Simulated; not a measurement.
The reference is Cd in the hcp (Mg type) structure (space group P6_3/mmc, No. 194; atomic planes stacked along the Cartesian z axis).

```yaml
crystal:
  lattice:
    - [2.96206, 0.00000, 0.00000]
    - [-1.48103, 2.56522, 0.00000]
    - [0.00000, 0.00000, 5.80108]
  atoms:
    - { symbol: Cd, position: [0.33333, 0.66667, 0.75000] }
    - { symbol: Cd, position: [0.66667, 0.33333, 0.25000] }
```

Computed with r2SCAN (PAW; 500 eV plane waves; spin-orbit coupling left out), earlier PAW set.

Before the change:

| Item | Result |
|---|---|
| Shortest interatomic distance | 2.962 Å |
| c/a ratio | 1.958 |

It is then changed as follows: Re takes the place of Cd on all its sites; the structure is relaxed again.

Tabulated Pauling electronegativity and covalent radius: Cd 1.69, 1.44 Å; Re 1.90, 1.51 Å.

Problem. Estimate the effect on the shortest interatomic distance and c/a ratio.

Solution. The shortest interatomic distance decreases by 0.221 Å to 2.741 Å; the c/a ratio falls by 0.340 (1.958 → 1.618).

No phonon test of stability was made. All final runs are without spin polarisation. Re stays hcp (P6_3/mmc) on relaxing, with a much smaller c/a ratio. No dispersion term is included.
